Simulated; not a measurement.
**A computed series for Ba: response to strain**

Start from Ba in the bcc (W type) structure (space group Im-3m, No. 229; a = 4.882 Å; relaxed with 0.1 eV smearing).

Strains are applied to the cell and any free atomic positions relax.

All numbers come from PBEsol (plane waves to 420 eV, PAW, spin-orbit coupling left out).

| isotropic strain (%) | pressure (GPa) |
|---|---|
| -3 | 0.9 |
| -2.5 | 0.8 |
| -1.5 | 0.4 |
| -0.5 | 0.1 |
| 0 | 0.0 |
| 0.5 | ? |
| 1.5 | -0.4 |
| 2 | -0.5 |
| 2.5 | -0.6 |

**Question.** Fit P = P₀ − Bδ + Cδ² with δ = (1 + ε)³ − 1 to the rows shown and predict the withheld row.

**Answer.** Least squares on the printed values gives P₀ = 0.0 GPa, B = 9.09 GPa, C = 20.4 GPa (largest residual 0.0 GPa); this predicts -0.2 GPa, and the run gives -0.1 GPa, in agreement.

Whether these cells are dynamically stable was not tested.

The program is a first-principles code.
